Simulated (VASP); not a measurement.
ZnO: transverse stress against strain

ZnO (wurtzite, P6_3mc, 11.857 Å³/atom and stress up to 0.19 GPa in the relaxed cell, c along z) under a strain ε along a direction in the basal plane (axis x), the other axes held. PBEsol in VASP (plane waves, PAW), 600 eV, 12×12×6 Γ-centred mesh, Gaussian smearing 0.05 eV; ions are relaxed, or left where forces stay under 0.02 eV/Å, within the symmetry of each cell. Stress is positive for a compressed cell.

Here s stands for strain and y for stress zz.

```
strain (%)  stress zz (GPa)
----------  ---------------
-1.50                  1.58
-1.00                  1.00
-0.50                  0.42
0.00                  -0.04
0.50                  -0.60
1.00                  -1.15
1.50                  -1.65
3.00                      ?
```

Taking a straight line for y over the 7 complete rows: Means: s 0, y -0.063. About the means, the sum of products is -7.5050 and the sum of squares of s is 7.0000; the slope is their ratio. Least squares gives y = -0.063 - 1.0721·s. Residuals (row less fit): 0.035, -0.009, -0.053, 0.023, -0.001, -0.015, 0.021; standard error 0.033 (degrees of freedom: 5). The slope gives the elastic constant C13 = 107 ± 1 GPa (± standard error of the fit, which holds the terms cut off).

Task: Predict the withheld y at s = 3.00 from the fit, and compare with the calculation.

Result: y = -0.063 - 1.0721 × 3.0 = -3.279 GPa. The calculation gives -3.11 GPa, 0.169 GPa above the prediction (3.6 % of the range of y in the table). The row lies outside the fitted rows, so this is an extrapolation. From the scatter of the fitted rows alone, a prediction at this place has a standard error of 0.051 GPa, so the miss is 3.3 times that.

A polynomial of degree 2 through the 12 other runs of the series gives -3.09 there, so most of the miss is curvature that the fit leaves out. Rows are the converged runs of the series near zero and its far end, less any whose ions stayed unrelaxed beside relaxed ones; series whose fitted rows scatter by over a few per cent of the range, as at a crossing or softening among them, aren't shown in this form. Most that stay on the fit to the last digits aren't either.
